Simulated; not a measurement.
The parent structure is C in the diamond structure (space group Fd-3m, No. 227; a = 3.572 Å). Axes: x, y, z lie along the cube axes.

Calculations: unnamed code, PBE, PAW, cutoff 420 eV, no spin-orbit coupling.

Strains are applied to the cell and any free atomic positions relax.

One change was made to it. Results:

The pressure (mean of the normal stresses, compression positive) goes from zero to -10.19 GPa; the band gap decreases by 0.36 eV, from 4.13 eV to 3.77 eV; the valence-band top at Γ (three highest levels, from the VBM) changes from 0.00, 0.00, 0.00 eV to 0.00, 0.00, -0.38 eV.

Problem. Which change produced these results?
A. uniaxial strain ε_zz = +3.00 %
B. uniaxial strain ε_zz = +0.50 %
C. uniaxial strain ε_zz = +2.50 %
D. uniaxial strain ε_zz = +1.50 %

Solution. C, uniaxial strain ε_zz = +2.50 %. For comparison, the band gap in the other runs: uniaxial strain ε_zz = +1.50 % gives 3.91 eV; uniaxial strain ε_zz = +3.00 % gives 3.70 eV; uniaxial strain ε_zz = +0.50 % gives 4.06 eV.

No phonon test of stability was made.
